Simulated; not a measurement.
Model: Si(100) 2x1 dimer surface, one row of 4 dimers, 5 layers, bottom layer H-capped and fixed, every top atom capped by H; cell 7.7 x 15.3 Å; about 5 Å thick over the host's atoms, 24 atoms held; the lower dihydride is canted and the layers over it are shifted sideways by a few tenths of an Å, alike in all states. All values below come from PBE-D3(BJ) (plane waves to 420 eV, PAW). Sampling: 2x1x1 k points. The slab states were run without spin polarisation. Slab thickness, cell and mesh are as stated and are not converged limits. Energies are static: no zero-point or thermal part. Each state was relaxed from one prepared geometry.

One Cl2 a cell is brought to Si(100)-2x1:H. Relaxed result near the molecule:

```
atom    x (Å)  y (Å)   z (Å)
------  -----  -----  ------
H(30)   1.126  4.456   9.003
H(31)   4.634  4.434   9.002
H(60)   4.632  8.319   9.004
H(61)   1.125  8.299   9.003
Cl(u0)  4.667  6.405  11.531
Cl(u1)  2.817  6.347  10.758
```

### Question
What is the adsorption energy against the free Cl2 and the slab before, and how much of it is dispersion?

### Answer
-0.20 eV (negative: bound); the D3 term gives -0.20 eV of it. Its closest contacts to the rest of the cell: Cl(u1)...H(30) 3.08 Å, Cl(u1)...H(61) 3.12 Å, Cl(u1)...H(31) 3.17 Å.
